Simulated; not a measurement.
**Pressure series in Ag**

Consider Ag in the fcc (Cu type) structure (space group Fm-3m, No. 225; a = 4.149 Å).

Cell and atoms are relaxed at each pressure.

Method: DFT with PBE, PAW potentials and a 420 eV plane-wave cutoff, spin-orbit coupling left out.

Notes on the quantities. enthalpy: H = E + PV relative to the base's energy.

| case | enthalpy | shortest interatomic distance | density |
|---|---|---|---|
| base | – | 2.933 Å | 10.03 g/cm³ |
| pressure −2 GPa | -0.23 eV/atom | 2.957 Å | 9.80 g/cm³ |
| pressure −1 GPa | -0.11 eV/atom | 2.945 Å | 9.92 g/cm³ |
| pressure 1.8 GPa | +0.20 eV/atom | 2.915 Å | 10.23 g/cm³ |
| pressure 4.2 GPa | +0.46 eV/atom | … | … |
| pressure 9 GPa | +0.96 eV/atom | 2.857 Å | 10.87 g/cm³ |
| pressure 18 GPa | +1.86 eV/atom | … | … |
| pressure 30 GPa | +2.99 eV/atom | 2.752 Å | 12.15 g/cm³ |
| pressure 45 GPa | +4.34 eV/atom | 2.703 Å | 12.83 g/cm³ |
| pressure 60 GPa | +5.61 eV/atom | 2.664 Å | 13.40 g/cm³ |

**Question.** Some entries are withheld; estimate them.

**Answer.** 
- pressure 4.2 GPa, shortest interatomic distance: 2.893 Å
- pressure 4.2 GPa, density: 10.46 g/cm³
- pressure 18 GPa, shortest interatomic distance: 2.804 Å
- pressure 18 GPa, density: 11.49 g/cm³

Load acts through the strain it causes; cell and atoms are relaxed under it. Stability against distortions was not tested. Competing high-pressure phases were not computed.
